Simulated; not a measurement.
System: cubic perovskite RbCaF₃ (cubic form, which distorts at low temperature). Method: r²SCAN (PAW).

Run with plane-wave cutoff 560 eV, 8×8×8 k mesh, Fermi–Dirac smearing 0.01 eV, scalar-relativistic PAW data made under PBE.

Computed points:

```
V (Å³/atom)  E − E_lowest (meV/atom)  P (GPa)
-----------  -----------------------  -------
16.557                         12.26     3.94
16.909                          5.23     2.47
17.261                          1.25     1.17
17.613                          0.00     0.00
17.966                          1.16    -1.04
18.318                          4.50    -1.97
18.670                          9.77    -2.81
```

**Question.** Estimate the bulk modulus from the pressures at 17.261 and 17.966 Å³/atom, and compare it with a fit to all energies.

**Answer.** B = −V dP/dV. Between V = 17.261 and 17.966 Å³/atom, dP/dV = (-1.04 − (1.17))/(17.966 − 17.261) = -3.13 GPa per Å³/atom; at the midpoint 17.614 Å³/atom this gives B ≈ 55.2 GPa. The third-order Birch–Murnaghan fit gives V0 = 17.613 Å³/atom, B0 = 55.1 GPa, B′ = 4.7, which lies within 1 % of that estimate.

Note: the relaxation could not lower the start's symmetry, so the cell can be a saddle point above a distorted one.

The computed numbers hold no vibrational or temperature effects.

Cost on a shared machine: very roughly 2.9 core-minutes.
